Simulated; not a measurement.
# hcp Ti (1 0 0) on germanium (0 0 1), 2 Mg added to 5 surface sites at each interface (film strained to the substrate, started from cuts of the bulks and a machine-learned relaxation; slabs Ge60 and Ti48Mg4, which can lie off the formulas)

A periodic stack without vacuum, hcp Ti (1 0 0) on germanium (0 0 1), 2 Mg added to 5 surface sites at each interface (film strained to the substrate, started from cuts of the bulks and a machine-learned relaxation; slabs Ge60 and Ti48Mg4, which can lie off the formulas): substrate slab Ge60, film Ti48Mg4, surface cells [[0, -1], [5, 1]] and [[2, 0], [3, 3]], film strained by -2.0 and +3.2 %, outermost planes Ge/Ge and Ti/Ti as cut, which need not be the usual terminations and can put a slab off its formula.

The start was prepared with a machine-learned potential, and the result is one local minimum, with the in-plane cell held and forces under 0.04 eV/Å; the film can end far from its bulk form. The heights between the slabs are negative because the slabs interpenetrate: at each interface, the outermost atoms of one lie past those of the other.

Level of theory: PBE (plane waves to 420 eV, PAW). Scalar-relativistic, without spin–orbit coupling; the runs are not spin-polarised; PBE gaps are too small against experiment. Its k-point mesh 5×2×1, Fermi–Dirac width 0.05 eV.

```
Quantity                                                                                     Result
--------------------------------------------------------------------------------  -----------------
interface area                                                                              82.9 Å²
period                                                                                      27.78 Å
heights between the outermost atoms of the two slabs at the two interfaces        -2.03 and -2.94 Å
Ge–Ti contacts across the interfaces within 1.22 times the sum of covalent radii    67, mean 2.78 Å
Ge–Mg contacts across the interfaces within 1.22 times the sum of covalent radii    20, mean 2.83 Å
```

```
CELL_PARAMETERS angstrom
      5.75979    -0.00054     0.05210
      8.63873    14.39674     0.35879
      2.39596     1.19052    27.83180
ATOMIC_POSITIONS crystal
  Ge 0.05509 0.97495 0.04422
  Ge 0.48892 0.10735 0.00873
  Ge 0.53993 0.32129 0.99782
  Ge 0.71201 0.61799 0.00932
  Ge 0.09886 0.66723 0.01109
  Ge 0.99649 0.13386 0.01227
  Ge 0.14800 0.28894 0.99711
  Ge 0.82562 0.50205 0.94432
  Ge 0.34940 0.82422 0.96063
  Ge 0.82679 0.82788 0.95779
  Ge 0.40761 0.98803 0.14257
  Ge 0.60945 0.19589 0.13758
  Ge 0.78424 0.38967 0.13064
  Ge 0.97771 0.58882 0.14449
  Ge 0.21369 0.78950 0.14325
  Ge 0.61265 0.07378 0.09361
  Ge 0.79222 0.27456 0.07431
  Ge 0.73848 0.54219 0.09233
  Ge 0.22320 0.66016 0.09849
  Ge 0.43882 0.86613 0.09385
  Ge 0.88874 0.97959 0.24343
  Ge 0.07168 0.18476 0.24289
  Ge 0.26748 0.37334 0.24595
  Ge 0.47369 0.56975 0.24298
  Ge 0.67367 0.77825 0.24611
  Ge 0.98767 0.09006 0.19169
  Ge 0.17616 0.29085 0.18674
  Ge 0.38553 0.47411 0.19067
  Ge 0.58178 0.68289 0.19761
  Ge 0.79134 0.88521 0.19441
  Ge 0.35783 0.97128 0.34388
  Ge 0.55431 0.16223 0.35074
  Ge 0.72651 0.36823 0.35275
  Ge 0.93989 0.56345 0.34930
  Ge 0.14140 0.76120 0.34361
  Ge 0.46808 0.07720 0.29266
  Ge 0.65826 0.27141 0.29856
  Ge 0.85203 0.46898 0.29798
  Ge 0.06278 0.66424 0.29436
  Ge 0.26118 0.87309 0.29727
  Ge 0.97554 0.91085 0.44060
  Ge 0.04148 0.14406 0.45568
  Ge 0.21679 0.34374 0.45756
  Ge 0.38471 0.57104 0.45474
  Ge 0.47953 0.78997 0.44470
  Ge 0.95992 0.05288 0.40019
  Ge 0.12722 0.25613 0.40163
  Ge 0.30726 0.46343 0.40754
  Ge 0.52087 0.66483 0.39699
  Ge 0.73056 0.85743 0.39504
  Ge 0.22012 0.15409 0.59700
  Ge 0.60393 0.19382 0.60227
  Ge 0.65419 0.43868 0.59603
  Ge 0.91922 0.53149 0.54552
  Ge 0.80455 0.92305 0.52619
  Ge 0.41284 0.09225 0.51556
  Ge 0.60553 0.20088 0.50684
  Ge 0.76843 0.44429 0.50258
  Ge 0.21439 0.67080 0.52798
  Ge 0.27021 0.88032 0.56214
  Ti 0.51074 0.31600 0.66419
  Ti 0.04735 0.29261 0.65229
  Ti 0.49761 0.62463 0.60694
  Ti 0.05673 0.60114 0.60601
  Ti 0.43942 0.97137 0.60584
  Ti 0.88645 0.00394 0.61211
  Ti 0.99811 0.45962 0.64651
  Ti 0.43653 0.50663 0.67942
  Ti 0.95611 0.79736 0.59708
  Ti 0.45295 0.79392 0.64592
  Ti 0.95918 0.12771 0.67379
  Ti 0.51101 0.09305 0.68065
  Ti 0.31026 0.23374 0.74415
  Ti 0.79452 0.24268 0.74847
  Ti 0.13287 0.68292 0.68166
  Ti 0.72774 0.61675 0.68920
  Ti 0.18611 0.95122 0.69927
  Ti 0.76258 0.90310 0.68498
  Ti 0.83259 0.39740 0.73434
  Ti 0.27823 0.41037 0.74402
  Ti 0.69440 0.77002 0.73890
  Ti 0.24826 0.76452 0.74085
  Ti 0.77974 0.06791 0.77023
  Ti 0.26476 0.06548 0.76962
  Ti 0.03382 0.20948 0.83838
  Ti 0.53211 0.21275 0.83977
  Ti 0.02332 0.58658 0.76863
  Ti 0.54705 0.56044 0.77526
  Ti 0.74967 0.90114 0.78689
  Ti 0.25129 0.89672 0.79383
  Ti 0.54095 0.38937 0.82635
  Ti 0.01965 0.38345 0.82392
  Ti 0.54998 0.70169 0.83022
  Ti 0.03354 0.70737 0.82873
  Ti 0.55081 0.03380 0.85976
  Ti 0.04549 0.03939 0.86728
  Ti 0.76073 0.18162 0.93000
  Ti 0.28495 0.16988 0.92542
  Ti 0.01944 0.53578 0.86075
  Ti 0.48759 0.54481 0.87024
  Ti 0.52473 0.85853 0.87520
  Ti 0.03110 0.85429 0.87402
  Ti 0.30775 0.35577 0.91476
  Ti 0.81795 0.34759 0.91648
  Ti 0.38644 0.67744 0.93160
  Ti 0.88427 0.67610 0.92485
  Ti 0.35242 0.98930 0.95797
  Ti 0.87618 0.98003 0.95609
  Mg 0.37647 0.36894 0.55648
  Mg 0.67463 0.72289 0.52903
  Mg 0.31900 0.50291 0.96654
  Mg 0.88566 0.84943 0.05016
```
